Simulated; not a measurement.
**WSe2 under a change: biaxial strain −4.25 %, plane normal [001], relaxed out of plane**

Base system: WSe2 in the 2H-MoS2 type structure (space group P6_3/mmc, No. 194; a = 3.300 Å, c = 13.151 Å; layered, stacked along the Cartesian z axis). Axes: x lies along a and z along c of the hexagonal cell.

The change: compressive biaxial strain of 4.25 % in the plane normal to [001], as in epitaxy on a mismatched substrate; the out-of-plane cell vector and the atoms relax.

Method: DFT with r2SCAN+rVV10, PAW potentials and a 500 eV plane-wave cutoff, no spin-orbit coupling. Settings: 11×11×3 k-points, 0.05 eV Fermi–Dirac smearing.

The volume per atom decreases by 1.34 Å³ to 19.33 Å³ and the space group remains P6_3/mmc (No. 194). The shortest interatomic distance falls by 0.0243 Å, from 2.531 Å to 2.506 Å and the pressure (mean of the normal stresses, compression positive) rises by 8.01 GPa (-0.01 GPa → 8.00 GPa). The band gap shrinks by 0.03 eV, from 1.12 eV to 1.09 eV and the gap stays indirect: the valence band edge moves from Γ to K, while the conduction band edge stays at the same point of the mesh on the line Γ–K. The smallest direct gap grows by 0.24 eV (1.61 eV → 1.85 eV) and the width of the top valence band shrinks by 0.33 eV, from 1.58 eV to 1.25 eV. The hole mass goes from 0.96 mₑ along c, 0.77 mₑ across (at Γ) to 1.1 mₑ out of plane, 0.50 mₑ in plane (at K) and the out-of-plane strain is +2.00 %. The ratio −ε⊥/ε∥ amounts to 0.47 and the mean in-plane stress (compression positive) comes out as +12.0 GPa.

Final structure (turned so that z lies along the plane normal):

```xyz
6
Lattice="3.1596 0.0000 0.0000 1.5798 2.7363 0.0000 0.0000 0.0000 13.4142" Properties=species:S:1:pos:R:3 pbc="T T T"
W      1.5798     0.9121     3.3535
W      3.1596     1.8242    10.0606
Se     1.5798     0.9121     8.3422
Se     3.1596     1.8242     1.6351
Se     3.1596     1.8242     5.0720
Se     1.5798     0.9121    11.7791
```

Cost of the whole job for the changed cell (relaxation, final SCF and bands): roughly 2.2 core-minutes.

Spin-orbit coupling, missing from the scalar runs, splits the valence band at K strongly and raises its edge there, so it can change the gaps and whether the base's valence band edge lies at Γ or K. Masses are band curvatures over ±0.01 Å⁻¹ around the edge. No phonon test of stability was made.
